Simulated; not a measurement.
## InP: x(As) = 0.25, 8 atoms, P-43m

The parent structure is InP in the zinc blende structure (space group F-43m, No. 216; a = 5.878 Å).

The other end (x = 1) is InAs in the zinc blende structure (space group F-43m, No. 216): 28.20 Å³/atom, gap zero.

Perturbation: a fraction x = 0.25 of the P sites is given to As, ordered in a cell of 8 atoms (starting symmetry P-43m) and fully relaxed.

Calculations: PBEsol (PAW, scalar-relativistic without spin-orbit coupling). k-mesh 6×6×6 (Γ-centred); smearing 0.05 eV (Fermi–Dirac), for the changed cell.

```tsv
quantity	base	changed	shift
volume per atom	25.39 Å³	26.06 Å³	+0.67 Å³
density	4.77 g/cm³	5.00 g/cm³	+0.23 g/cm³
shortest interatomic distance	2.545 Å	2.554 Å	+0.009 Å
band gap	0.57 eV	0.31 eV	-0.26 eV
gap character (in this cell's own zone, which can be folded)	direct at Γ	direct at Γ	–
electron mass	0.046 mₑ (at Γ)	0.026 mₑ (at Γ)	–
hole mass (degenerate bands, along [100])	0.045, 0.43, 0.43 mₑ (at Γ)	0.026, 0.42, 0.42 mₑ (at Γ)	–
mixing energy (to 0.01 eV only: unlike meshes or grids)	–	0.00 eV/atom	–
deviation of the volume from the linear (Vegard-type) interpolation	–	-0.1 %	–
mean first-shell distances	–	P–In 2.554 Å (end compound 2.545 Å), As–In 2.609 Å (end compound 2.636 Å)	–
```

Final structure:

```
In4AsP3
1.0
    5.92925     0.00000     0.00000
    0.00000     5.92925     0.00000
    0.00000     0.00000     5.92925
P As In
3 1 4
Cartesian
  0.00000   0.00000   2.96463
  2.96463   0.00000   0.00000
  0.00000   2.96463   0.00000
  2.96463   2.96463   2.96463
  1.45842   1.45842   4.47084
  4.47084   1.45842   1.45842
  1.45842   4.47084   1.45842
  4.47084   4.47084   4.47084
```

Cost of the whole job for the changed cell (relaxation, final SCF and bands): very roughly 60 core-seconds.

Each cell is one ordered arrangement of few atoms, which overstates ordering effects compared with a random alloy. Effective masses come from finite differences of ±0.01 Å⁻¹. No phonon test of stability was made. The final runs are not spin-polarised. A zero or small gap of InAs can be the functional's error rather than a property of the material. Labels are those of the standard path for the cell's own space group.
